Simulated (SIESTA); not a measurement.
**SIESTA run on LaCuSeO (P4/nmm, 8 atoms in the cell): self-consistent single point**

Computed with GGA PBEsol, numerical atomic orbitals TZP, PseudoDojo PBEsol standard norm-conserving potentials (rewritten from UPF to PSML) (SIESTA 5.4.2).

This input was run:

```
# files in the folder: La.psml Cu.psml Se.psml O.psml (PseudoDojo PBEsol standard)
SystemName  LaCuSeO
SystemLabel siesta

NumberOfAtoms                8
NumberOfSpecies              4
%block ChemicalSpeciesLabel
  1 57 La
  2 29 Cu
  3 34 Se
  4 8 O
%endblock ChemicalSpeciesLabel
LatticeConstant              1.0 Ang
%block LatticeVectors
     4.069510000    0.000000000    0.000000000
     0.000000000    4.069510000    0.000000000
     0.000000000    0.000000000    8.824540000
%endblock LatticeVectors
AtomicCoordinatesFormat      Ang
%block AtomicCoordinatesAndAtomicSpecies
     0.000000000    2.034755000    7.588927909  1
     2.034755000    0.000000000    1.235612091  1
     2.034755000    2.034755000    4.412270000  2
     0.000000000    0.000000000    4.412270000  2
     0.000000000    2.034755000    2.919069587  3
     2.034755000    0.000000000    5.905470413  3
     2.034755000    2.034755000    0.000000000  4
     0.000000000    0.000000000    0.000000000  4
%endblock AtomicCoordinatesAndAtomicSpecies

XC.functional                GGA
XC.authors                   PBEsol
PAO.BasisSize                TZP
PAO.EnergyShift              0.005 Ry
MeshCutoff                   300 Ry
%block kgrid.MonkhorstPack
    5   0   0  0.0
    0   5   0  0.0
    0   0   3  0.0
%endblock kgrid.MonkhorstPack
OccupationFunction           FD
ElectronicTemperature        10 K

MaxSCFIterations             150
SCF.Mixer.Method             Broyden
SCF.Mixer.Weight             0.1
SCF.Mixer.History            6
SCF.DM.Tolerance             1.0E-05
Diag.ParallelOverK           true
WriteForces                  true
Charge.Mulliken              end
```

Output (repeated stretches shortened):

```
reinit: Reading from file input.fdf

reinit: System Name: LaCuSeO
reinit: System Label: siesta

coor:   Atomic-coordinates input format  =     Cartesian coordinates
coor:                                          (in Angstroms)

siesta: Atomic coordinates (Bohr) and species
siesta:      0.00000   3.84513  14.34100  1        1
siesta:      3.84513   0.00000   2.33497  1        2
siesta:      3.84513   3.84513   8.33798  2        3
siesta:      0.00000   0.00000   8.33798  2        4
siesta:      0.00000   3.84513   5.51624  3        5
siesta:      3.84513   0.00000  11.15972  3        6
siesta:      3.84513   3.84513   0.00000  4        7
siesta:      0.00000   0.00000   0.00000  4        8

siesta: System type = bulk

initatomlists: Number of atoms, orbitals, and projectors:      8   178   162

siesta: ******************** Simulation parameters ****************************
redata: Spin configuration                          = none
redata: Time-Reversal Symmetry                      = T
redata: Number of Atomic Species                    =        4
redata: Mesh Cutoff                                 =   300.0000 Ry
redata: Net charge of the system                    =     0.0000 |e|
redata: Min. number of SCF Iter                     =        0
redata: Max. number of SCF Iter                     =      150
redata: SCF convergence failure will abort job
redata: SCF mix quantity                            = Hamiltonian
redata: Mix DM or H after convergence               =   F
redata: Recompute H after scf cycle                 =   F
redata: Mix DM in first SCF step                    =   T
redata: No kicks to SCF
redata: DM Mixing Weight for Kicks                  =     0.5000
redata: Require Harris convergence for SCF          =   F
redata: Harris energy tolerance for SCF             =     0.000100 eV
redata: Require DM convergence for SCF              =   T
   [... lines left out ...]
diag: Parallel distribution                         =     1 x     1
diag: Used triangular part                          = Lower
diag: Absolute tolerance                            =  0.100E-15
diag: Orthogonalization factor                      =  0.100E-05
diag: Memory factor                                 =  1.0000

superc: Internal auxiliary supercell:     5 x     5 x     3  =      75
superc: Number of atoms, orbitals, and projectors:    600  13350  12150

                        Single-point calculation

superc: Internal auxiliary supercell:     5 x     5 x     3  =      75
superc: Number of atoms, orbitals, and projectors:    600  13350  12150

outcell: Unit cell vectors (Ang):
        4.069510    0.000000    0.000000
        0.000000    4.069510    0.000000
        0.000000    0.000000    8.824540

outcell: Cell vector modules (Ang)   :    4.069510    4.069510    8.824540
outcell: Cell angles (23,13,12) (deg):     90.0000     90.0000     90.0000
outcell: Cell volume (Ang**3)        :    146.1424
new_DM -- step:     1
Initializing Density Matrix...

Attempting to read DM from file... Failed...
DM filled with atomic data:

InitMesh: MESH = 48 x 48 x 96 = 221184
InitMesh: Mesh cutoff (required, used) =   300.000   327.085 Ry

stepf: Fermi-Dirac step function
        iscf     Eharris(eV)        E_KS(eV)     FreeEng(eV)     dDmax    Ef(eV) dHmax(eV)
   scf:    1   -15588.455437   -18352.954746   -18352.954819  2.988148 -0.752233195.649326
   scf:    2   -17944.120420   -19411.111521   -19411.111696  4.497997 -4.273228 68.880731
   scf:    3   -19766.696545   -19696.545427   -19696.545427  5.942712 -6.295823 23.044397
   scf:    4   -19708.872388   -19702.943315   -19702.943315  0.088366 -5.612898 19.164185
   scf:    5   -19715.734720   -19715.606177   -19715.606177  0.370025 -4.517735  4.002859
   scf:    6   -19716.206941   -19715.971045   -19715.971045  0.050601 -4.426164  2.941526
   [... 9 lines left out ...]
   scf:   16   -19716.479235   -19716.479234   -19716.479234  0.000273 -4.867438  0.001953
   scf:   17   -19716.479235   -19716.479234   -19716.479234  0.000186 -4.867914  0.001058
   scf:   18   -19716.479235   -19716.479235   -19716.479235  0.000064 -4.868087  0.000718
   scf:   19   -19716.479235   -19716.479235   -19716.479235  0.000017 -4.868141  0.000591
   scf:   20   -19716.479235   -19716.479235   -19716.479235  0.000006 -4.868165  0.000520
SCF Convergence by DM+H criterion
max |DM_out - DM_in|         :     0.0000062195
max |H_out - H_in|      (eV) :     0.0005203808
SCF cycle converged after 20 iterations

Using DM_out to compute the final energy and forces

siesta: E_KS(eV) =           -19716.4792

siesta: E_KS - E_eggbox =    -19716.4792

siesta: Atomic forces (eV/Ang):
     1   -0.000000    0.000000   -0.477592
     2   -0.000000    0.000000    0.477592
     3    0.000000    0.000000   -0.000000
     4    0.000000    0.000000    0.000000
     5   -0.000000    0.000000   -0.215542
     6   -0.000000   -0.000000    0.215542
     7    0.000000   -0.000000   -0.000000
     8    0.000000    0.000000    0.000000
   Tot   -0.000000    0.000000    0.000000
   Max    0.477592
   Res    0.151259    sqrt( Sum f_i^2 / 3N )
   Max    0.477592    constrained

Stress tensor Voigt[x,y,z,yz,xz,xy] (kbar):       -5.26       -5.26        0.96       -0.00        0.00       -0.00
(Free)E + p*V (eV/cell)   -19716.1887
Target enthalpy (eV/cell)   -19716.4792

siesta: Program's energy decomposition (eV):
siesta: Ebs     =     -3321.343049
siesta: Eions   =     23721.021916
siesta: Ena     =      1720.199287
siesta: Ekin    =     10053.156392
siesta: Enl     =     -4601.954743
siesta: Eso     =         0.000000
siesta: Edftu   =         0.000000
siesta: DEna    =        73.417887
siesta: DUscf   =         4.694485
siesta: DUext   =         0.000000
siesta: Ex      =     -3043.806242
siesta: Ec      =      -201.164385
siesta: Exc     =     -3244.970627
siesta: Eharris =    -19716.479235
siesta: Etot    =    -19716.479235
siesta: FreeEng =    -19716.479235

siesta: Atomic forces (eV/Ang):
siesta:      1   -0.000000    0.000000   -0.477592
siesta:      2   -0.000000    0.000000    0.477592
siesta:      3    0.000000    0.000000   -0.000000
siesta:      4    0.000000    0.000000    0.000000
siesta:      5   -0.000000    0.000000   -0.215542
siesta:      6   -0.000000   -0.000000    0.215542
siesta:      7    0.000000   -0.000000   -0.000000
siesta:      8    0.000000    0.000000    0.000000
siesta: ----------------------------------------
   [... lines left out ...]
siesta: Cell volume =        146.142427 Ang**3
siesta:           3.18541195         11.92154920  kBar
   [... lines left out ...]
   5 16.316   1.330  -0.012   0.355   1.193   1.354   1.193  -0.186  -0.127
             -0.186   0.418   0.232   0.418   2.001   2.001   2.002   2.001

              2.001   0.061   0.083   0.046   0.083   0.055
   6 16.316   1.330  -0.012   0.355   1.193   1.354   1.193  -0.186  -0.127
             -0.186   0.418   0.232   0.418   2.001   2.001   2.002   2.001

              2.001   0.061   0.083   0.046   0.083   0.055

Species: O
Atom  Qatom  Qorb
               2s      2s      2s      2py     2pz     2px     2py     2pz
               2px     2py     2pz     2px     3Pdxy   3Pdyz   3Pdz2   3Pdxz
               3Pdx2-y2
   7  6.618   1.601  -0.146   0.305   1.631   1.591   1.631  -0.376  -0.364
             -0.376   0.361   0.380   0.361   0.005   0.003   0.003   0.003

              0.004
   8  6.618   1.601  -0.146   0.305   1.631   1.591   1.631  -0.376  -0.364
             -0.376   0.361   0.380   0.361   0.005   0.003   0.003   0.003

              0.004

mulliken: Qtot =      104.000

Mulliken Atomic Populations:
Atom #   charge [q] valence [e]  Species
     1     0.778197   10.221803  La
     2     0.778198   10.221802  La
     3     0.155597   18.844403  Cu
     4     0.155597   18.844403  Cu
     5    -0.315773   16.315773  Se
     6    -0.315773   16.315773  Se
     7    -0.618022    6.618022  O
     8    -0.618022    6.618022  O
 Total    -0.000000
```

The run converged in 20 iterations.

The starting cell comes from a database of computed structures (which also holds hypothetical and non-ambient phases and stackings), without a prior relaxation at this level. Values carry the incompleteness of an atom-centred basis.

Cost on one core of a shared machine: roughly 2 min.
